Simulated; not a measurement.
Take IrO$_{2}$ in the rutile structure (space group P4_2/mnm, No. 136; a = 4.529 Å, c = 3.180 Å) as the base.

(Cell as relaxed with PBE.)

Levels (PAW): PBE (420 eV, no SOC); r2SCAN (500 eV, scalar-relativistic without spin-orbit coupling).

Each level relaxes its own structure.

| base | PBE | r2SCAN |
|---|---|---|
| volume per atom | 10.87 Å³ | 10.61 Å³ |
| lattice parameter a | 4.529 Å | 4.488 Å |
| band gap | zero | zero |

Modification: the cell is scaled by 0.9440 in all directions; the atoms relax in the strained cell.

```json
[
 {"quantity": "pressure (mean of the normal stresses, compression positive)", "PBE": "71.9 GPa", "r2SCAN": "79.3 GPa"},
 {"quantity": "energy relative to the base (free energy F)", "PBE": "+0.328 eV/atom", "r2SCAN": "+0.354 eV/atom"},
 {"quantity": "band gap", "PBE": "zero", "r2SCAN": "zero"}
]
```

PBE's pressure lies 7.4 GPa below r2SCAN's; PBE's energy relative to the base lies 0.0259 eV/atom below r2SCAN's; the two agree on the band gap. Neither level is exact; r2SCAN is the comparison here, not a measurement.

Stability against distortions was not tested. No Hubbard U is applied, and correlation can decide whether such a compound is a metal. The final runs are not spin-polarised.
